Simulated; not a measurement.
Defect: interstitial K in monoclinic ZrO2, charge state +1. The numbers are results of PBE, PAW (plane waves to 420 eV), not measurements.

Settings: 96 host sites, the relaxed PBE lattice, the Γ point alone, smearing 0.01 eV, spin-restricted, no image-charge correction. Energies are static. The charge state is imposed; whether it is stable for some Fermi level was not computed. Sites that were not tried may lie lower.

Barriers: single points on a 2×2×2 k-point mesh shifted by half a step at the bands' geometries.

The step: a direct jump of one K atom; the atom moves 1.38 Å along (0.24, -0.07, 0.14) of the unit cell; the moving atom starts with neighbours 2 O at 2.26, O at 2.33, O at 2.39, O at 2.42, O at 2.67, O at 2.71; Zr at 2.55, Zr at 2.79, Zr at 2.89 Å and ends with 2 O at 2.26, O at 2.33, O at 2.39, O at 2.42, O at 2.67, O at 2.71; Zr at 2.55, Zr at 2.79, Zr at 2.89 Å.

Q: Give the migration barrier of this step at the level PBE, PAW.

A: 0.23 eV, the same both ways. At the saddle the moving atom has neighbours 2 O at 2.28, 2 O at 2.30, 2 O at 2.67; 2 Zr at 2.61 Å. The saddle point's order was not checked, and it lies on a symmetry element of the cell, where a band can be held.
